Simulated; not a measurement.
Density of states of NaNbO3 (P4/mbm) above the conduction band minimum, the program with PBEsol, rigid bands; cell volume 118.7 Å³.

```csv
energy from edge (eV),10⁻³ states/eV/cell
0.006,112
0.031,261
0.056,372
0.081,484
0.106,656
0.131,757
0.156,769
0.181,788
0.206,798
0.231,810
0.256,860
0.281,999
0.319,1190
0.344,1240
0.369,1270
0.394,1290
0.419,1310
0.444,1340
0.469,1350
0.494,1380
0.519,1390
0.544,1420
0.569,1450
0.594,1470
```

Task: What effective density of states at 300 K does this give (∫ g(E) exp(−E/k_BT) dE, both spins, divided by the cell's size)?

Result: 4.8e19 cm⁻³, a density-of-states mass of 1.54 mₑ, valleys and band degeneracy included.

Spin-orbit coupling is left out. Geometry: cell and atoms relaxed with PBEsol.

Formula and space group known from diffraction (Crystallography Open Database), not checked to be the room-temperature form: NaNbO3 (P4/mbm).
